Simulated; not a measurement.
KMgF3, pressure series

The parent structure is KMgF3 in the cubic perovskite structure (space group Pm-3m, No. 221; a = 3.991 Å).

Cell and atoms are relaxed at each pressure.

The values are results of DFT with PBEsol, PAW potentials and a 420 eV plane-wave cutoff, scalar-relativistic without spin-orbit coupling, not measurements.

```tsv
case	band gap	volume per atom
base	7.12 eV	12.72 Å³
pressure −2 GPa	6.91 eV	13.10 Å³
pressure −1 GPa	7.01 eV	12.90 Å³
pressure 0.3 GPa	7.15 eV	12.67 Å³
pressure 0.7 GPa	7.18 eV	12.60 Å³
pressure 1.5 GPa	7.26 eV	12.47 Å³
pressure 3 GPa	7.40 eV	12.24 Å³
pressure 5 GPa	7.57 eV	11.97 Å³
pressure 7.5 GPa	7.77 eV	11.68 Å³
pressure 10 GPa	7.96 eV	11.41 Å³
```

Load acts through the strain it causes; cell and atoms are relaxed under it. Stability against distortions was not tested. No other phases were tried under pressure.
